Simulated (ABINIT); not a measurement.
```
CELL_PARAMETERS angstrom
      0.00000     4.93423     5.51362
      2.71324     0.00000     5.51362
      2.71324     4.93423     0.00000
ATOMIC_POSITIONS crystal
  Sr 0.85620 0.85620 0.14380
  Sr 0.14380 0.14380 0.85620
  B  0.79293 0.46379 0.53621
  B  0.20707 0.53621 0.46379
  B  0.46379 0.79293 0.20707
  B  0.53621 0.20707 0.79293
  Rh 0.50000 0.50000 0.50000
  Rh 0.50000 0.50000 0.00000
  Rh 0.00000 0.00000 0.50000
  Rh 0.75000 0.75000 0.75000
  Rh 0.25000 0.25000 0.25000
```

Computed with PBEsol, PAW (JTH v2.0 PBE PAW, files made for PBE) (plane waves; ABINIT).

The set-up and first iterations of an ABINIT log for Sr₂B₄Rh₅ (Fmmm, 11 atoms in the cell):

```
 Symmetries : space group Fm m m (# 69); Bravais oF (face-center ortho.)

 -outvars: echo values of preprocessed input variables --------
            acell      1.3982258080E+01  1.1612461310E+01  1.0641068225E+01 Bohr
             ecut      2.10000000E+01 Hartree
           enunit           1
              ixc     -116133
         kptrlatt        4    0    0      0    4    0      0    0    4
          kptrlen      4.10182592E+01
            natom          11
            nband          60
            ngfft          60      60      60
          ngfftdg          90      90      90
             nkpt          18
            nstep          50
             nsym           8
           ntypat           3
           occopt           3
        pawecutdg      4.20000000E+01 Hartree
         pawxcdev           0
            rprim      0.0000000000E+00  6.6686936420E-01  7.4517464470E-01
   [... lines left out ...]
                       5.0000000004E-01  4.9999999996E-01  7.4880518453E-12
                       3.8833349730E-11 -4.3215278578E-11  5.0000000001E-01
                       7.5000000004E-01  7.4999999996E-01  7.5000000001E-01
                       2.5000000004E-01  2.4999999996E-01  2.5000000001E-01
            znucl       38.00000    5.00000   45.00000

== DATASET  1 ==================================================================

 Real(R)+Recip(G) space primitive vectors, cartesian coordinates (Bohr,Bohr^-1):
 R(1)=  0.0000000  9.3243396 10.4192242  G(1)= -0.0975175  0.0536231  0.0479882
 R(2)=  5.1272824  0.0000000 10.4192242  G(2)=  0.0975175 -0.0536231  0.0479882
 R(3)=  5.1272824  9.3243396  0.0000000  G(3)=  0.0975175  0.0536231 -0.0479882
 Unit cell volume ucvol=  9.9625542E+02 bohr^3
 Angles (23,13,12)=  7.77165740E+01  5.42428620E+01  4.80405640E+01 degrees

 Coarse grid specifications (used for wave-functions):

 getcut: wavevector=  0.0000  0.0000  0.0000  ngfft=  60  60  60
         ecut(hartree)=     21.000   => boxcut(ratio)=   2.08072

 Fine grid specifications (used for densities):

 getcut: wavevector=  0.0000  0.0000  0.0000  ngfft=  90  90  90
         ecut(hartree)=     42.000   => boxcut(ratio)=   2.20636

   2.03010607E+04                                ecore*ucvol(ha*bohr**3)

_setup2: Arith. and geom. avg. npw (full set) are    4580.484    4580.474
--- !BeginCycle
solver: {iscf: 17, nstep: 50, nline: 4, wfoptalg: 10, }
tolerances: {tolvrs: 1.00E-12, }
...

     iter   Etot(hartree)      deltaE(h)  residm     nres2
 ETOT  1  -619.07775542820    -6.191E+02 5.139E+00 9.095E+02
 ETOT  2  -632.46397806496    -1.339E+01 9.770E-02 1.642E+03
 ETOT  3  -630.76676027604     1.697E+00 6.542E-02 1.410E+02
 ETOT  4  -630.77701156165    -1.025E-02 3.962E-02 4.903E+01
 ETOT  5  -630.78648662029    -9.475E-03 1.608E-02 4.627E+01
```

### Question
How does the run end?

### Answer
The run ended unconverged after 50 iterations. It only just missed its threshold: the density residual is 2.316E-12, against a tolvrs of 1E-12, and the last step changed the total energy by only 8.700E-10 hartree. The band count is the greater concern: during the run, ABINIT warned that the highest of the 60 bands was still partly occupied at some k-points and asked for more bands, so the energy, forces and stress should be checked with more. The log goes on:

```
   [... 41 lines left out ...]
 ETOT 47  -630.72836973565    -2.152E-09 3.003E-06 3.574E-10
 ETOT 48  -630.72836973723    -1.583E-09 6.495E-06 3.922E-11
 ETOT 49  -630.72836973840    -1.172E-09 1.649E-06 8.390E-12
 ETOT 50  -630.72836973927    -8.700E-10 3.568E-06 2.316E-12

 Cartesian components of stress tensor (hartree/bohr^3)
  sigma(1 1)= -3.09067846E-04  sigma(3 2)= -9.64356375E-13
  sigma(2 2)= -2.37162206E-04  sigma(3 1)=  2.48782358E-12
  sigma(3 3)= -3.11866508E-04  sigma(2 1)= -8.20274404E-13
 scprqt:  WARNING -
  nstep=   50 was not enough SCF cycles to converge;
  density residual=  2.316E-12 exceeds tolvrs=  1.000E-12

 ----iterations are completed or convergence reached----

 reduced coordinates (array xred) for   11 atoms
       0.856200000036      0.856199999954      0.143800000010
       0.143800000042      0.143799999960      0.856200000004
       0.792930000045      0.463789999946      0.536210000019
       0.207070000032      0.536209999968      0.463789999996
       0.463790000028      0.792929999963      0.207070000001
       0.536210000050      0.207069999950      0.792930000014
       0.500000000039      0.499999999957      0.500000000007
       0.500000000039      0.499999999957      0.000000000007
       0.000000000039     -0.000000000043      0.500000000007
       0.750000000039      0.749999999957      0.750000000007
       0.250000000039      0.249999999957      0.250000000007
 cartesian forces (eV/Angstrom) at end:
   [... lines left out ...]
 Fermi (or HOMO) energy (eV) =  11.58929   Average Vxc (eV)= -12.12292
   [... lines left out ...]
local_psp           : -5.22687707379508E+02
internal            : -6.30727584215786E+02
'-kT*entropy'       : -7.85699476467622E-04
total_energy        : -6.30728369915262E+02
total_energy_eV     : -1.71629917851563E+04
...

-Cartesian components of stress tensor (GPa)         [Pressure=  8.4154E+00 GPa]
- sigma(1 1)= -9.09308844E+00  sigma(3 2)= -2.83723393E-08
- sigma(2 2)= -6.97755182E+00  sigma(3 1)=  7.31942843E-08
- sigma(3 3)= -9.17542789E+00  sigma(2 1)= -2.41333021E-08

 Calculation completed.
```

The starting cell comes from a database of computed structures (which also holds hypothetical and non-ambient phases and stackings), without a prior relaxation at this level. Its lattice was rescaled by a random factor within 2.5 % of one. The potentials were made for another functional than the one used.

The run was DFT, PBEsol, plane waves, PAW (JTH v2.0 PBE PAW, files made for PBE). Main settings of its input:

| setting | value |
|---|---|
| pseudos | [Sr.GGA_PBE-JTH.xml, B.GGA_PBE-JTH.xml, Rh.GGA_PBE-JTH.xml] |
| ecut | 42 Ry |
| pawecutdg | 84 Ry |
| pawxcdev | 0 |
| ixc | -116133 |
| occopt | 3 |
| tsmear | 0.00183747 Ha |
| ngkpt | 4 4 4 |
| nshiftk | 1 |
| shiftk | 0 0 0 |
| potentials | JTH v2.0 PBE PAW |
| nband | 60 |
